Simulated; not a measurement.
## Band gap of rock-salt oxides and chalcogenides of divalent metals: r2SCAN against PBEsol

unnamed code (plane waves, PAW); cells keep the symmetry of their structure type. The program is a plane-wave DFT code; potentials: the later of its two PAW sets. No spin-orbit coupling. PBEsol gaps are read at band edges searched over the zone in cells relaxed at that level, r2SCAN gaps at band edges searched over the zone in cells relaxed at that level. The two cells differ, so the slope holds a volume effect too.

Here x stands for PBEsol gap and y for r2SCAN gap.

```csv
solid,PBEsol gap (eV),r2SCAN gap (eV)
TePb,0.65,?
BaTe,1.46,2.00
MgSe,1.78,2.48
CaSe,1.88,2.52
BaS,2.04,2.58
MgS,2.73,3.46
SrO,3.20,3.80
CaO,3.54,4.20
MgO,4.62,5.69
```

Taking a straight line for y over the 8 complete rows: With u = x - 2.7, the rows have u = -1.2400, -0.9200, -0.8200, -0.6600, 0.0300, 0.5000, 0.8400, 1.9200. Means: u -0.043750, y 3.341. About the means, the sum of products is 9.0952 and the sum of squares of u is 8.1196; the slope is their ratio. Least squares gives y = 3.390 + 1.1202·u. Residuals (row less fit): -0.001, 0.121, 0.049, -0.071, 0.036, -0.150, -0.131, 0.149; standard error 0.119 (degrees of freedom: 6). The slope is 1.12 with a standard error of 0.042.

Problem. Predict the withheld y at x = 0.65 from the fit, and compare with the calculation.

Solution. u = -2.0500, so y = 3.390 + 1.1202 × (-2.0500) = 1.094 eV. The calculation gives 1.09 eV, which the fit meets to the printed digits. The row lies outside the fitted rows, so this is an extrapolation. From the scatter of the fitted rows alone, a prediction at this place has a standard error of 0.152 eV, so the miss is 0.0 times that.

Spin-orbit coupling is left out, which can shift this property for TePb, BaTe, MgSe, CaSe. The rows are a random draw from the solids of this series computed here; series whose standard error about the line passes 12 to 30 % of the range of y, or with no trend, aren't shown in this form.
